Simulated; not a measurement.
**How the band gap of LiGeN (P6₃mc, No. 186, 6 atoms in the cell; start mp-1246087) moves with the method**

No measured value is used here.

| level (code) | value (eV) | cell (Å³/atom) |
|---|---|---|
| LDA | 1.50 (indirect) | 11.54 |
| PBE+SOC | 1.50 (indirect) | 11.94 |
| PBEsol+SOC | 1.46 (indirect) | 11.94 |
| r²SCAN+SOC | 1.82 (indirect) | 11.94 |
| dielectric-dependent PBEsol hybrid | ? | 11.94 |

Question: Some entries are withheld; supply them.

Answer: 
- dielectric-dependent PBEsol hybrid, value (eV): 2.19 (indirect)

Computed values are for a static lattice. Spin–orbit coupling is included only where a level's name says +SOC; with heavier elements it mostly lowers gaps and can invert bands.  The dielectric-dependent PBEsol hybrid took an exact-exchange fraction of 0.125 (1/ε∞ as computed). Values are at the PBEsol cell; LDA at the level's own equilibrium cell. Cutoffs and k meshes differ between the levels. The program's density-functional and Hartree–Fock values are scalar-relativistic unless marked +SOC, with PAW data made under PBE.

A start named mp-… is a Materials Project structure, which need not be a measured phase.
